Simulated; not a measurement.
```yaml
crystal:
  lattice:
    - [1.89828, -9.86624, -6.27553]
    - [-1.89959, 9.87121, -6.28375]
    - [9.50707, 3.28935, 6.27932]
  atoms:
    - { symbol: Si, position: [0.63560, 0.46841, 0.16065] }
    - { symbol: Si, position: [0.38684, 0.59121, 0.03955] }
    - { symbol: Si, position: [0.89093, 0.09642, 0.04489] }
    - { symbol: Si, position: [0.38713, 0.12245, 0.54902] }
    - { symbol: Si, position: [0.63143, 0.71586, 0.41878] }
    - { symbol: Si, position: [0.17094, 0.22722, 0.44174] }
    - { symbol: Si, position: [0.39243, 0.84982, 0.29927] }
    - { symbol: Si, position: [0.89129, 0.34237, 0.29534] }
    - { symbol: Si, position: [0.13461, 0.96740, 0.16427] }
    - { symbol: Si, position: [0.63692, 0.21810, 0.91506] }
    - { symbol: Si, position: [0.38159, 0.33348, 0.75955] }
    - { symbol: Si, position: [0.62992, 0.96994, 0.66695] }
    - { symbol: Si, position: [0.10755, 0.44169, 0.66730] }
    - { symbol: Si, position: [0.87613, 0.58727, 0.53907] }
    - { symbol: Si, position: [0.13635, 0.72131, 0.91646] }
    - { symbol: Si, position: [0.87584, 0.84085, 0.78744] }
    - { symbol: Si, position: [0.36408, 0.03654, 0.33778] }
    - { symbol: Si, position: [0.12198, 0.15904, 0.21767] }
    - { symbol: Si, position: [0.61750, 0.65859, 0.21141] }
    - { symbol: Si, position: [0.10629, 0.64595, 0.70457] }
    - { symbol: C, position: [0.36649, 0.28082, 0.58321] }
    - { symbol: Si, position: [0.86101, 0.77785, 0.58237] }
    - { symbol: Si, position: [0.11768, 0.39835, 0.46875] }
    - { symbol: Si, position: [0.62642, 0.91575, 0.46582] }
    - { symbol: Si, position: [0.86741, 0.53106, 0.33347] }
    - { symbol: Si, position: [0.36652, 0.78269, 0.08490] }
    - { symbol: Si, position: [0.11040, 0.90760, 0.95342] }
    - { symbol: Si, position: [0.35297, 0.51764, 0.82310] }
    - { symbol: Si, position: [0.86700, 0.03943, 0.83070] }
    - { symbol: Si, position: [0.61803, 0.16478, 0.70529] }
    - { symbol: Si, position: [0.86723, 0.28278, 0.08494] }
    - { symbol: Si, position: [0.60827, 0.40199, 0.94648] }
    - { symbol: Si, position: [0.55026, 0.21808, 0.33078] }
    - { symbol: Si, position: [0.29726, 0.34128, 0.20106] }
    - { symbol: Si, position: [0.80563, 0.85159, 0.21415] }
    - { symbol: Si, position: [0.29829, 0.83981, 0.70831] }
    - { symbol: Si, position: [0.52805, 0.43955, 0.58329] }
    - { symbol: Si, position: [0.04853, 0.96369, 0.58252] }
    - { symbol: Si, position: [0.29932, 0.58901, 0.46311] }
    - { symbol: Si, position: [0.82749, 0.12171, 0.48969] }
    - { symbol: Si, position: [0.05740, 0.72397, 0.33756] }
    - { symbol: Si, position: [0.55635, 0.97349, 0.09009] }
    - { symbol: Si, position: [0.29678, 0.09839, 0.95194] }
    - { symbol: Si, position: [0.54398, 0.71402, 0.83259] }
    - { symbol: Si, position: [0.03865, 0.22838, 0.80778] }
    - { symbol: Si, position: [0.82302, 0.33469, 0.70274] }
    - { symbol: Si, position: [0.05429, 0.47209, 0.08513] }
    - { symbol: Si, position: [0.80111, 0.59039, 0.95339] }
    - { symbol: Si, position: [0.44844, 0.28321, 0.16399] }
    - { symbol: Si, position: [0.19124, 0.40373, 0.03113] }
    - { symbol: Si, position: [0.69761, 0.90717, 0.04078] }
    - { symbol: Si, position: [0.20645, 0.91699, 0.54623] }
    - { symbol: Si, position: [0.44247, 0.52159, 0.41752] }
    - { symbol: Si, position: [0.96090, 0.04462, 0.42768] }
    - { symbol: Si, position: [0.20310, 0.65826, 0.29671] }
    - { symbol: Si, position: [0.70627, 0.16090, 0.30334] }
    - { symbol: Si, position: [0.94718, 0.78067, 0.16590] }
    - { symbol: Si, position: [0.44656, 0.03226, 0.91745] }
    - { symbol: Si, position: [0.19448, 0.16280, 0.78043] }
    - { symbol: Si, position: [0.44688, 0.78086, 0.66767] }
    - { symbol: C, position: [0.94699, 0.28073, 0.66693] }
    - { symbol: Si, position: [0.69453, 0.39699, 0.54474] }
    - { symbol: Si, position: [0.94976, 0.52738, 0.91062] }
    - { symbol: Si, position: [0.68596, 0.64703, 0.78551] }
```

The mixing enthalpy is taken against the end members in the hexagonal diamond (lonsdaleite) type (which need not be the stable form of Si and C), relaxed in the same cell and mesh.

Computed with PBE (plane waves to 420 eV, PAW). No spin–orbit coupling; PBE gaps are too small against experiment. Its k-point mesh 3×3×2, Fermi–Dirac width 0.01 eV.

Q: Give the composition and order of this alloy cell, and its volume, bond lengths, mixing enthalpy and gap.

A: A 64-atom cell of (Si,C) started in the hexagonal diamond (lonsdaleite) structure, site fractions Si 0.969, C 0.031, short-range order -0.03 in the first shell of the mixed sites (0 is random, a negative value favours unlike neighbours), space group P1 at the end.
| Item | Result |
|---|---|
| volume per atom | 19.64 Å³ |
| Si–Si bonds | 2.364 Å on average, from 2.323 to 2.423 (120) |
| C–Si bonds | 1.993 Å on average, from 1.981 to 2.017 (8) |
| mixing enthalpy per site of the mixed sublattice | 33 meV |
| departure of the mean lattice parameter from Vegard's line | -0.2 % |
| PBE gap over the mesh and listed points off it | 0.42 eV |
